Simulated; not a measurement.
The reference is CrO₂ in the rutile structure (space group P4_2/mnm, No. 136; ferromagnetic).

```
CELL_PARAMETERS angstrom
      4.44455     0.00000     0.00000
      0.00000     4.44455     0.00000
      0.00000     0.00000     2.92087
ATOMIC_POSITIONS crystal
  Cr 0.00000 0.00000 0.00000
  Cr 0.50000 0.50000 0.50000
  O  0.30357 0.30357 0.00000
  O  0.80357 0.19643 0.50000
  O  0.19643 0.80357 0.50000
  O  0.69643 0.69643 0.00000
```

Cartesian axes are those of the cell as printed.

Method: PBE (PAW; 420 eV plane waves; no SOC).

Base values:

- Pressure = 0.0 GPa
- Band gap = zero
- Magnetic state = ferromagnetic

The change: the symmetric strain tensor [-0.0039 -0.0009 0.0051; -0.0009 0.0277 0.0017; 0.0051 0.0017 0.0070]; the atoms relax in the strained cell.

Q: What happens to the pressure, band gap, largest internal atomic displacement, energy relative to the base and magnetic state?

A: The pressure (mean of the normal stresses, compression positive) goes from zero to -6.6 GPa; the band gap remains zero; the largest internal atomic displacement is 0.032 Å; the energy rises by 8.3 meV/atom; the magnetic state remains ferromagnetic.

Without a gap, meshes like the base's 11×11×16 leave anisotropic stresses uncertain by several tenths of a GPa, and small strain energies with them. Whether these cells are dynamically stable was not tested. No Hubbard U is applied and the magnetic state is the run's own (CrO2 ferromagnetic); small cells can't hold the antiferromagnetic order that many such compounds have, so gaps and moments can be off.
